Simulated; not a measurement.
## Ba(Zr,Pb)O3: Ba₄PbZr₃O₁₂

A 20-atom cell of Ba(Zr,Pb)O3 started in the perovskite structure, site fractions Zr 0.750, Pb 0.250, short-range order -0.33 among the nearest mixed sites of the first mixed sublattice (0 is random, a negative value favours unlike neighbours), space group P-1 at the end.

Calculation: PBE (plane waves to 420 eV, PAW). No spin–orbit coupling; with elements this heavy it can move edges by tenths of an eV. Its k-point mesh 5×5×4, Fermi–Dirac width 0.05 eV.

| Item | Value |
|---|---|
| volume per atom | 15.33 Å³ |
| Ba–O bonds (within 1.22 times the sum of covalent radii) | 3.007 Å on average, from 2.777 to 3.299 (48) |
| Ba–Zr distances (neighbouring cations, not bonds; within 1.22 times the sum of covalent radii) | 3.673 Å on average, from 3.656 to 3.706 (24) |
| O–Zr bonds (within 1.22 times the sum of covalent radii) | 2.115 Å on average, from 2.080 to 2.140 (18) |
| Ba–Pb distances (neighbouring cations, not bonds; within 1.22 times the sum of covalent radii) | 3.695 Å on average, from 3.688 to 3.704 (8) |
| check of the structure type | not passed: over a tenth of the atoms count other neighbours than the ideal type within 1.2 times their shortest bond (scaled by covalent radii), so no mixing enthalpy is given; the octahedra have tilted, but each Zr keeps its six O neighbours |

```
CELL_PARAMETERS angstrom
      4.24095     4.23813    -0.00389
     -4.24157     4.23876     0.00359
     -0.00747    -0.00030     8.52562
ATOMIC_POSITIONS crystal
  Ba 0.99830 0.99980 0.99480
  Ba 0.99793 0.00035 0.50109
  Ba 0.49927 0.49852 0.99444
  Ba 0.49697 0.50167 0.50145
  Zr 0.49812 0.00009 0.24795
  Zr 0.49812 0.00008 0.74794
  Pb 0.99812 0.50008 0.24794
  Zr 0.99812 0.50007 0.74794
  O  0.50610 0.01111 0.99715
  O  0.49017 0.98905 0.49874
  O  0.98852 0.48799 0.99162
  O  0.00775 0.51215 0.50427
  O  0.28829 0.72143 0.23796
  O  0.23228 0.76637 0.75717
  O  0.70794 0.27875 0.25794
  O  0.76401 0.23375 0.73872
  O  0.21927 0.20966 0.24916
  O  0.26462 0.26606 0.74673
  O  0.77698 0.79050 0.24674
  O  0.73167 0.73407 0.74916
```
